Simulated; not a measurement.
**By hand: formation energy of TaS2 (CdI2 type, P-3m1) from the elements**

This concerns the formation energy of TaS2 (CdI2 type, P-3m1) from the elements. Reaction: 2 S (Fddd) + Ta (bcc) → TaS2 (CdI2 type). A negative value means that the right-hand side lies lower. The value is per atom of the solid.

TaS2 (CdI2 type, P-3m1), 3 atoms in the cell; metallic (partly filled levels) with PBE. Conventional cell: a = 3.329 Å, b = 3.329 Å, c = 5.790 Å, α = 90.00°, β = 90.00°, γ = 120.00°.

Setting: static, neutral cells (PAW) whose structures rest at the PBE+D3(BJ) level. The program runs with its PAW set soft_1. Other levels take these structures. The lattices are those relaxed with PBE+D3(BJ), so at other levels the solids can be strained, which adds to the spread. Larger cells are relaxed from a start prepared with the learned potential CHGNet, on a coarser mesh till forces fall under 0.03 eV/Å, which some starts already meet. Space groups of crystals are read within 0.01 Å. The runs are scalar-relativistic, without spin-orbit coupling.

Total energies of the cells in eV, at zero smearing width. They compare only within one column; the weights balance every element.

```csv
cell,atoms,weight,PBE+D3(BJ),PBEsol
TaS2 (CdI2 type),3,+16,-11741.68189,-11580.48222
S (Fddd),32,−1,-28872.18946,-28316.48474
Ta (bcc),1,−16,-9933.89558,-9807.40695
```

PBE+D3(BJ): 16 × (-11741.68189) − (-28872.18946) − 16 × (-9933.89558) = -52.391 eV; dividing by 48 atoms gives -1.09 eV/atom.

PBEsol: 16 × (-11580.48222) − (-28316.48474) − 16 × (-9807.40695) = -52.720 eV; dividing by 48 atoms gives -1.10 eV/atom.

What follows from the PBE+D3(BJ) value: A formula unit of TaS2 has 3 atoms, so it forms with -1.0915 × 3 = -3.274 eV, or -315.9 kJ/mol at 96.485 kJ/mol per eV.
